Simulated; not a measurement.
```yaml
crystal:
  lattice:
    - [4.76895, 0.00000, 0.00000]
    - [0.00000, 4.76942, 0.00000]
    - [0.00000, 0.00000, 3.21200]
  atoms:
    - { symbol: Sn, position: [0.50000, 0.50000, 0.50000] }
    - { symbol: Sn, position: [0.00000, 0.00000, 0.00000] }
    - { symbol: O, position: [0.30621, 0.30635, 0.00000] }
    - { symbol: O, position: [0.69379, 0.69365, 0.00000] }
    - { symbol: O, position: [0.80621, 0.19365, 0.50000] }
    - { symbol: O, position: [0.19379, 0.80635, 0.50000] }
```

Levels: band masses from PBEsol with spin-orbit coupling, rigid bands run with an electronic-structure code; dielectric response from LDA.

### Question
How strongly do carriers couple to polar optical modes here, and what mobility does that allow at 300 K?

### Answer
electrons: mass 0.190 mₑ, α = 0.87, about 600 cm²/(V·s) by the iterated Boltzmann equation for weak coupling; holes: mass 1.55 mₑ, α = 2.5, intermediate coupling to a stiff mode, where neither simple mobility formula holds (ε∞ 4.5, static ε 12.0, LO 65 meV).

Model: isotropic Fröhlich coupling of one parabolic band to one effective longitudinal optical (LO) phonon, from the dielectric constants and phonon modes at the zone centre, chosen so that α equals the sum over the polar modes. Acoustic, nonpolar, intervalley and impurity scattering are left out, and they lower the mobility further; with several valleys or bands the averaged mass is a rough stand-in. Semilocal functionals tend to overestimate ε∞, which makes α low and the mobility high.
